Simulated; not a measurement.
Consider KNbO$_{3}$ in the cubic perovskite structure (space group Pm-3m, No. 221; a = 3.986 Å).

Level of theory: plane-wave PAW DFT at the PBEsol level (unnamed code 420 eV), no spin-orbit coupling.

One change was made to it. Results:

```
quantity                             base       after
-----------------------------  ----------  ----------
density                        4.72 g/cm³  5.01 g/cm³
band gap                          1.53 eV        zero
shortest interatomic distance    199.3 pm    197.4 pm
```

Problem. What was done to the base?
A) O → S
B) Nb → Mo
C) K → Sc

Solution. C, K → Sc. For comparison, the density in the other runs: Nb → Mo gives 5.11 g/cm³; O → S gives 3.39 g/cm³.

Other magnetic orders, which the real material may have, were not ruled out. No phonon test of stability was made. As relaxed here, ScNbO3 and KNbS3 are hypothetical phases, not in the database extracts checked. For KMoO3 in this form, whether it has been made was not checked. No Hubbard U is applied, and correlation can decide whether such a compound is a metal. Spin-polarised in the final run: ScNbO3; the other runs are not. An odd electron count without spin: KMoO3. Many cubic perovskites are stable only at high temperature; tilts and polar distortions were not tested. KNbS3 has a high density of states at the Fermi level and may be magnetic at this level. This is not the structure that KNbO3 has at room temperature and ambient pressure.
